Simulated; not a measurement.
Step by step: energy to part NaCl (rock salt, Fm-3m) into free NaCl molecules, per molecule

This concerns the energy to part NaCl (rock salt, Fm-3m) into free NaCl molecules, per molecule. Reaction: NaCl (rock salt) → NaCl (gas).

NaCl (rock salt, Fm-3m), 2 atoms in the cell. Conventional cell: a = 5.692 Å, b = 5.692 Å, c = 5.692 Å, α = 90.00°, β = 90.00°, γ = 90.00°.

An isolated NaCl molecule (singlet) in a box of 11 × 11 × 14 Å.

Setting: static, neutral cells (PAW) whose structures rest at the PBE level. The program runs with its default PAW set. Other levels take these structures. The lattices are those relaxed with PBE, so at other levels the solids can be strained, which adds to the spread. A dispersion term (D3(BJ), or D4 for r2SCAN) was computed beside these levels and is taken off wherever the name lacks it.

Total energies of the cells in eV, at zero smearing width. They compare only within one column; the weights balance every element.

```json
[
 {"cell": "NaCl (rock salt)", "atoms": "2", "weight": "−1", "PBE": "-2569.55500", "RPBE": "-2575.98464"},
 {"cell": "NaCl (gas)", "atoms": "2", "weight": "+1", "PBE": "-2567.45095", "RPBE": "-2574.07240"}
]
```

PBE: − (-2569.55500) + (-2567.45095) = 2.104 eV.

RPBE: − (-2575.98464) + (-2574.07240) = 1.912 eV.

What follows from the PBE value: Per mole of the reaction as written, 2.104 eV × 96.485 = 203.0 kJ.
